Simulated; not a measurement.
# A hop of interstitial O in bcc Ta, neutral cell

Defect: interstitial O in bcc Ta, neutral cell. Method: PBE, PAW (plane waves to 420 eV).

36-site cell at the relaxed PBE lattice, a 2×2×3 k-point mesh shifted by half a step, smearing 0.10 eV, spin-restricted, no finite-size correction. The cell is 3×3×2 conventional cells, only two thick along the hop, so the barrier may shift in larger cells. Static, classical nuclei. Spin-orbit coupling is left out. Sites that were not tried may lie lower.

Barriers: single points on a 3×3×4 k-point mesh shifted by half a step at the bands' geometries.

```csv
Route,Start site over the lowest site run (eV),Hop (Å),Forward barrier (eV),Backward barrier (eV),Neighbours at the start,Neighbours at the saddle,Saddle order,"Forward, on the band's own sampling (eV)"
"a direct hop of O between neighbouring octahedral sites, through a tetrahedral site",0.00,1.66,0.84,0.84,"2 Ta at 2.01, 4 Ta at 2.31 Å",4 Ta at 2.02 Å,"not checked, on a symmetry element",0.83
```

Paths come from CI-NEB runs.  A band can be held on a symmetry element, so unchecked saddle points there may be too high.
